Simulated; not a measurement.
CF2 on the 1x1 (100) surface of rock-salt TiC (cut with top plane C + Ti), one in a 2x2 cell, energies for each (37.6 Å²). Energies are against CF4(g) − F2(g), without zero-point or thermal terms; each row is named by its start.

Host crystal: rock-salt TiC, a metal or without a clear band gap (PBE).

The numbers are results of PBE (plane waves to 420 eV, PAW), not measurements.

Model: 35-atom slab, 6.6 Å thick at the start under the adsorbate (thin: gaps and levels are the slab's own), 5x5x1 mesh, Fermi-Dirac 0.1 eV, dipole correction, 16 atoms held, the rest relaxed; each run with such symmetry as its start has; no spin, no spin-orbit, no U, no dispersion correction.

A negative adsorption energy means that the adsorbate is more stable on the surface than in its reference. Starts that drift may end in the same place. Heights count from the host atoms within 0.3 Å of the top one.

```
starting site                                                  E_ads (eV)  height (Å)  nearest host atom (Å)                     bonded to  Δ work function (eV)  lateral drift (Å)
-------------------------------------------------------------  ----------  ----------  ---------------------  ----------------------------  --------------------  -----------------
top C                                                                5.61        1.35                 C 1.35                             C                 -0.19                0.0
top Ti                                                               6.66        2.23                Ti 2.22                            Ti                 -0.05                0.0
hollow C-C-Ti-Ti (the adsorbate is not bonded to the surface)        7.50        3.91                 C 4.15  none within bonding distance                 -0.38                0.0
bridge C-Ti (span 2.2 Å)                                             5.47        1.40                 C 1.43                      C + 3 Ti                  1.01                0.6
```
